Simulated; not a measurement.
AlAs: element substitutions

Consider AlAs in the wurtzite structure (space group P6_3mc, No. 186; a model cell, its experimental status unchecked).

```
AlAs
1.0
    4.00332     0.00000     0.00000
   -2.00166     3.46698     0.00000
    0.00000     0.00000     6.58051
Al As
2 2
Direct
  0.66667   0.33333   0.99985
  0.33333   0.66667   0.49985
  0.66667   0.33333   0.62535
  0.33333   0.66667   0.12535
```

Each row replaces one element on all its sites; cell and atoms are relaxed.

Levels (PAW, earlier PAW set): PBEsol (420 eV, spin-orbit coupling left out); HSE06 (420 eV, no SOC); PBEsol+SOC (420 eV, with spin-orbit coupling).

Band gaps by level, all at the geometries relaxed with PBEsol:

```json
[
 {"case": "base", "PBEsol": "1.64 eV", "HSE06": "2.41 eV", "PBEsol+SOC": "1.54 eV"},
 {"case": "Al → Ga", "PBEsol": "0.43 eV", "HSE06": "1.39 eV", "PBEsol+SOC": "0.32 eV"},
 {"case": "As → N", "PBEsol": "4.10 eV", "HSE06": "5.54 eV", "PBEsol+SOC": "4.10 eV"},
 {"case": "Al → Zn", "PBEsol": "zero", "HSE06": "–", "PBEsol+SOC": "zero"}
]
```

Single points use the geometry relaxed with PBEsol. HSE06 was sampled on its mesh, a few special points and the semilocal edge points, so its gap is an upper bound. Differences between runs with and without spin-orbit coupling are approximate. Whether these cells are dynamically stable was not tested. As relaxed here, ZnAs is a hypothetical phase, not in the database extracts checked. For GaAs in this form, whether it has been made was not checked. The runs without spin-orbit coupling are not spin-polarised. ZnAs changed shape or symmetry markedly on relaxing and may have left the parent's structure type. This is not the structure that GaAs has at room temperature and ambient pressure. This is not the structure that AlAs has at room temperature and ambient pressure.
